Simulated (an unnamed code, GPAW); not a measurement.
## Code comparison for GeRh (Pnma, 8 atoms in the cell)

Relaxation of cell and atoms.

```
CELL_PARAMETERS angstrom
      5.68631     0.00000     0.00000
      0.00000     3.30181     0.00000
      0.00000     0.00000     6.47300
ATOMIC_POSITIONS crystal
  Ge 0.80826 0.75000 0.43643
  Ge 0.19174 0.25000 0.56357
  Ge 0.69174 0.25000 0.93643
  Ge 0.30826 0.75000 0.06357
  Rh 0.99544 0.75000 0.79662
  Rh 0.00456 0.25000 0.20338
  Rh 0.50456 0.25000 0.29662
  Rh 0.49544 0.75000 0.70338
```

Shared settings, as the unnamed code writes them: kpoints.mp_grid.grid = 3 6 3; scf.occupations.method = gaussian; scf.occupations.width = 0.1 eV. Potentials and cutoffs stand in the table.

```json
[
 {"code": "unnamed code", "model": "PBEsol, PAW files made with PBE", "final volume (Å³/atom)": "14.93", "cutoff": "default"},
 {"code": "GPAW", "model": "PBEsol, GPAW PAW datasets PBEsol (made by gpaw-setup)", "final volume (Å³/atom)": "15.01", "cutoff": "550 eV"}
]
```

On the unnamed code's run: spin polarisation is off.

The spread over the programs that give each value: final volume within 0.08 Å³/atom.

The programs treat the finite-basis stress differently while the cell relaxes: the unnamed code adds an estimate of it.

The shared mesh is coarse (it stands for a supercell whose shortest vector is 17 Å), so the values are not converged in it.

The starting cell comes from a database of computed structures (which also holds hypothetical and non-ambient phases and stackings), without a prior relaxation at this level. Its lattice was rescaled by a random factor within 2.5 % of one.

Keys are those of the unnamed code.
